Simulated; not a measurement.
Step 3 of the relaxation of In on the Pb site in orthorhombic CsPbBr3, charge 0: positions (Å) and forces (eV/Å). The numbers are results of PBE, PAW (plane waves to 420 eV), not measurements. 1×2×1 shifted k-points, spin-polarised from a moment of 1 μB. The relaxation began from the geometry relaxed at the charge before, with small random moves.

```
80
Lattice="17.0620 0.0000 0.0000 0.0000 11.8935 0.0000 0.0000 0.0000 16.5253" Properties=species:S:1:pos:R:3:forces:R:3 pbc="T T T"
Cs     0.3667     2.8030     7.9758    0.0209    0.0632    0.0691
Cs     3.7047     8.9322     4.0157    0.0515   -0.0351   -0.0118
Cs     4.5447     2.8264     4.2740    0.0890    0.0579    0.0111
Cs     7.9588     8.9256     0.1371    0.0168   -0.0129    0.0141
In     0.0042     0.0081     4.1130    0.0001   -0.0105    0.0192
Pb    -0.0021     5.9603     4.1396    0.0024   -0.0488   -0.0068
Pb     4.2439     0.0209     0.0226    0.0624   -0.0040   -0.0694
Pb     4.2541     5.9434     0.0022    0.0200    0.0090   -0.0207
Br     0.0128     8.8988     4.4881   -0.0219    0.2034   -0.0049
Br     1.7218     6.3100     1.6527   -0.0283    0.0071    0.0231
Br     1.8033    11.6088     1.7820   -0.0887   -0.0055    0.0961
Br     2.4008     0.2268     5.8713   -0.0947    0.0032   -0.0749
Br     2.5302     5.6374     5.8007   -0.0277   -0.0314   -0.0478
Br     4.1932     2.9846     0.5889   -0.0056   -0.0232    0.0126
Br     4.4581     8.9079     7.6697   -0.0150    0.0296   -0.0042
Br     6.0295     6.4639     2.4399   -0.0362    0.0057   -0.0031
Br     6.0051    11.4074     2.4684   -0.0110    0.0004   -0.0078
Br     6.7616     0.5034     6.5780   -0.0141   -0.0181    0.0072
Br     6.7919     5.4582     6.6061   -0.0251    0.0084    0.0099
Br     8.3137     2.9737     3.5100   -0.0047   -0.0287   -0.0057
Cs     0.4606     2.9578    16.5642   -0.0079    0.0247   -0.0572
Cs     3.7830     8.9166    12.2819   -0.0288   -0.0141    0.0061
Cs     4.7654     2.9613    12.4818   -0.0292    0.0092   -0.0063
Cs     8.0592     8.8949     8.4320    0.0160   -0.0042   -0.0368
Pb    -0.0010     0.0028    12.3968    0.0066    0.0013    0.0004
Pb     0.0001     5.9438    12.3947    0.0039    0.0002   -0.0059
Pb     4.2537    -0.0238     8.2540    0.0577    0.0224    0.0702
Pb     4.2613     5.9549     8.2675    0.0149   -0.0423    0.0236
Br     0.1173     8.9197    13.0849    0.0009    0.0202    0.0009
Br     1.7803     6.5089     9.9734    0.0004    0.0004   -0.0183
Br     1.7885    11.3784     9.9770   -0.0034   -0.0047   -0.0144
Br     2.4730     0.5177    14.1178    0.0136   -0.0078    0.0109
Br     2.5173     5.4474    14.0593    0.0078    0.0021    0.0239
Br     4.0016     2.9625     8.7921    0.0092   -0.0244   -0.0095
Br     4.2356     8.9285    15.9862    0.0141    0.0276    0.0030
Br     6.0159     6.3755    10.7321   -0.0020   -0.0026    0.0006
Br     6.0216    11.4464    10.7157    0.0035    0.0229   -0.0113
Br     6.7575     0.4316    14.8451   -0.0055   -0.0154   -0.0059
Br     6.7676     5.5258    14.8472   -0.0022    0.0021   -0.0012
Br     8.4426     2.9660    11.8395   -0.0030    0.0021   -0.0070
Cs     9.1070     2.9630     8.1380   -0.0221    0.0124   -0.0158
Cs    12.5071     9.0795     3.9900   -0.0873   -0.0631   -0.0013
Cs    13.3464     2.9652     4.2361   -0.0444    0.0286    0.0190
Cs    16.6637     9.0347     0.2697   -0.0095   -0.0456   -0.0640
Pb     8.5295    -0.0006     4.1299   -0.0105    0.0004    0.0074
Pb     8.5290     5.9410     4.1316   -0.0035    0.0046    0.0036
Pb    12.8083     0.0214     0.0054   -0.0509   -0.0219   -0.0799
Pb    12.7943     5.9381    -0.0057   -0.0161    0.0404   -0.0198
Br     8.7400     8.9188     4.7431    0.0076    0.0257    0.0040
Br    10.2625     6.4185     1.6538    0.0304   -0.0074   -0.0118
Br    10.2986    11.3998     1.6833    0.0221    0.0161   -0.0133
Br    11.0490     0.4830     5.7953    0.0165    0.0028    0.0030
Br    11.0285     5.4256     5.8251    0.0367   -0.0063    0.0015
Br    12.6115     2.9806     0.5829    0.0163   -0.0267    0.0118
Br    12.8574     8.8999     7.6807    0.0039    0.0275   -0.0119
Br    14.5257     6.2729     2.4666    0.0266    0.0179    0.0399
Br    14.6713    11.6419     2.3834    0.0822   -0.0050    0.0701
Br    15.2411     0.2476     6.4705    0.1017   -0.0020   -0.1185
Br    15.3479     5.6050     6.6281    0.0275   -0.0294   -0.0259
Br    17.0607     2.9129     3.7992    0.0108   -0.1084    0.0059
Cs     9.0051     2.9914    16.3493   -0.0163    0.0070    0.0371
Cs    12.2979     8.9334    12.3005    0.0250   -0.0080    0.0018
Cs    13.2682     2.9793    12.4897    0.0348    0.0124   -0.0017
Cs    16.5971     8.9456     8.2475    0.0095   -0.0310    0.0485
Pb     8.5294     0.0002    12.3965    0.0028   -0.0113   -0.0131
Pb     8.5298     5.9494    12.3962   -0.0057   -0.0006    0.0002
Pb    12.8197    -0.0258     8.2345   -0.0728   -0.0016    0.0731
Pb    12.8091     5.9477     8.2617   -0.0239   -0.0069    0.0205
Br     8.6243     8.9223    12.9678    0.0041    0.0036    0.0004
Br    10.2859     6.3551     9.9444    0.0081   -0.0018   -0.0004
Br    10.3011    11.4589     9.9406   -0.0034    0.0180    0.0213
Br    11.0433     0.4414    14.0719    0.0035   -0.0188    0.0147
Br    11.0451     5.5173    14.0580    0.0064    0.0000   -0.0003
Br    12.8359     2.9571     8.7807   -0.0113   -0.0232    0.0024
Br    13.0376     8.9270    15.9865   -0.0088    0.0259    0.0108
Br    14.5380     6.4365    10.7341   -0.0111   -0.0010   -0.0221
Br    14.5932    11.3870    10.6701   -0.0193    0.0047   -0.0120
Br    15.2828     0.5225    14.8162   -0.0102    0.0019    0.0168
Br    15.2821     5.3904    14.8190   -0.0003    0.0011    0.0238
Br    16.9425     2.9730    11.6902   -0.0062   -0.0203    0.0033
```

The cell's energy here lies 0.067 eV above the relaxed end, reached after 7 steps.
